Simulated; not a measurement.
Start of a relaxation of (GaAs)3/(ZnSe)1 zinc blende (110) superlattice on GaAs (the substrate's cell is 0.1 % off cubic on its mesh, so the two in-plane strains differ):

```xyz
8
Lattice="4.0642 0.0000 0.0000 0.0000 5.7418 0.0000 0.0000 0.0000 8.1223" Properties=species:S:1:pos:R:3 pbc="T T T"
Ga     0.0000     0.0000     0.0000
As     2.0321     1.4354     0.0000
Ga     2.0321     2.8709     2.0321
As     0.0000     4.3063     2.0321
Ga     0.0000     0.0000     4.0642
As     2.0321     1.4354     4.0642
Zn     2.0321     2.8709     6.0933
Se     0.0000     4.3063     6.0933
```

The numbers are results of PBE (plane waves to 420 eV, PAW), not measurements. Spin–orbit coupling is left out. Its k-point mesh 8×6×4, Fermi–Dirac width 0.01 eV.

Held fixed: cell quantities a, b, angles; free forces relaxed under 0.02 eV/Å.

Question: What does it relax into, and how much energy is released?

Answer: The energy falls by 0.089 eV, and the end has space group Pmm2, which the start had and the run cannot lower.

```xyz
8
Lattice="4.0642 0.0000 0.0000 0.0000 5.7418 0.0000 0.0000 0.0000 8.1553" Properties=species:S:1:pos:R:3 pbc="T T T"
Ga     0.0000     0.0422     0.0762
As     2.0321     1.4462    -0.0229
Ga     2.0321     2.8034     2.0403
As     0.0000     4.2451     2.0403
Ga     0.0000     0.0422     4.0044
As     2.0321     1.4462     4.1035
Zn     2.0321     2.8464     6.1180
Se     0.0000     4.3536     6.1180
```
